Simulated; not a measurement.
We consider MnF3 (C2/c, No. 15; start mp-556560), described by r²SCAN (PAW).

Settings: plane-wave cutoff 500 eV, 10×10×10 k mesh, Fermi–Dirac smearing 0.05 eV, spin-polarised start, scalar-relativistic PAW data made under PBE.

Cell (relaxed at this level):

```
MnF3
1.0
    4.58809    -2.66794     0.00480
    4.58809     2.66794     0.00480
   -3.05824     0.00000     4.42139
Mn F
2 6
Cartesian
  2.29405   1.33397   0.00240
  0.76492  -1.33397   2.21309
  3.82353   1.02162   1.11014
  2.29441  -1.02162   3.32084
  1.28346   0.16925   1.07250
  4.83448  -0.16925   3.35849
  6.36360   0.16925   1.14779
 -0.24566  -0.16925   3.28319
```

Predict the magnetic moment (largest site, within a sphere).


* **magnetic moment (largest site, within a sphere)**: 3.36 μB

Note: ferromagnetic order (both Mn moments parallel) was assumed, not searched for or taken from measurement, and this state has no band gap; the relaxation could not lower the start's symmetry, so the cell can be a saddle point above a distorted one.

Moments are spin moments.

Computed values are for the static lattice.

A start named mp-… is a Materials Project structure, which can be a computed phase never made.
